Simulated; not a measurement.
A structure of (Si,Ti)O2 alloy cell Ti3O8Si (polar orthorhombic (Pca2_1) start) off equilibrium:

```xyz
24
Lattice="5.3934 0.0000 -0.0218 0.0000 9.0230 0.0000 -0.0149 0.0000 4.8397" Properties=species:S:1:pos:R:3 pbc="T T T"
Ti     3.1308     3.2957     1.3591
Ti     3.0365     7.9676     1.4512
Si     4.8854     3.3542     3.7874
Ti     4.9658     7.9450     3.8437
Si     2.1887     1.1573     3.7983
Ti     2.2691     5.5895     3.8546
Ti     0.4341     1.2158     1.3700
Ti     0.3398     5.5669     1.4621
O      4.7144     4.2779     0.4486
O      4.7015     8.9450     0.6519
O      3.4951     4.3519     3.0472
O      3.3345     9.0239     3.0663
O      0.7984     0.1596     3.0581
O      0.6377     4.5106     3.0772
O      2.0176     0.2336     0.4595
O      2.0048     4.5895     0.6628
O      2.0624     2.0945     2.3196
O      1.9329     6.6544     2.2557
O      0.7423     2.2290    -0.2832
O      0.6846     6.6620    -0.1471
O      3.4390     2.2825    -0.2940
O      3.3814     6.8725    -0.1580
O      4.7591     2.4170     2.3087
O      4.6297     6.8801     2.2447
```

The numbers are results of PBE (plane waves to 420 eV, PAW), not measurements. Spin–orbit coupling is left out; the runs are not spin-polarised. Its k-point mesh 4×2×4, Fermi–Dirac width 0.01 eV.

Q: What forces act on the atoms (eV/Å, in the order given), and what is the pressure?

A: 
```json
[
 {"atom": "Ti1", "Fx": "-0.155", "Fy": "0.119", "Fz": "0.074"},
 {"atom": "Ti2", "Fx": "0.038", "Fy": "-0.061", "Fz": "-0.077"},
 {"atom": "Si3", "Fx": "-0.057", "Fy": "0.193", "Fz": "0.000"},
 {"atom": "Ti4", "Fx": "0.027", "Fy": "-0.267", "Fz": "0.020"},
 {"atom": "Si5", "Fx": "-0.057", "Fy": "-0.193", "Fz": "0.000"},
 {"atom": "Ti6", "Fx": "0.027", "Fy": "0.267", "Fz": "0.020"},
 {"atom": "Ti7", "Fx": "-0.155", "Fy": "-0.119", "Fz": "0.074"},
 {"atom": "Ti8", "Fx": "0.038", "Fy": "0.061", "Fz": "-0.077"},
 {"atom": "O9", "Fx": "0.114", "Fy": "0.008", "Fz": "0.075"},
 {"atom": "O10", "Fx": "-0.114", "Fy": "0.005", "Fz": "-0.039"},
 {"atom": "O11", "Fx": "0.073", "Fy": "-0.071", "Fz": "-0.213"},
 {"atom": "O12", "Fx": "0.126", "Fy": "-0.026", "Fz": "0.029"},
 {"atom": "O13", "Fx": "0.073", "Fy": "0.071", "Fz": "-0.213"},
 {"atom": "O14", "Fx": "0.126", "Fy": "0.026", "Fz": "0.029"},
 {"atom": "O15", "Fx": "0.114", "Fy": "-0.008", "Fz": "0.075"},
 {"atom": "O16", "Fx": "-0.114", "Fy": "-0.005", "Fz": "-0.039"},
 {"atom": "O17", "Fx": "0.025", "Fy": "0.170", "Fz": "-0.022"},
 {"atom": "O18", "Fx": "-0.054", "Fy": "-0.125", "Fz": "0.052"},
 {"atom": "O19", "Fx": "0.072", "Fy": "0.018", "Fz": "0.072"},
 {"atom": "O20", "Fx": "-0.095", "Fy": "0.002", "Fz": "0.029"},
 {"atom": "O21", "Fx": "0.072", "Fy": "-0.018", "Fz": "0.072"},
 {"atom": "O22", "Fx": "-0.095", "Fy": "-0.002", "Fz": "0.029"},
 {"atom": "O23", "Fx": "0.025", "Fy": "-0.170", "Fz": "-0.022"},
 {"atom": "O24", "Fx": "-0.054", "Fy": "0.125", "Fz": "0.052"}
]
```

Pressure: -0.91 GPa.
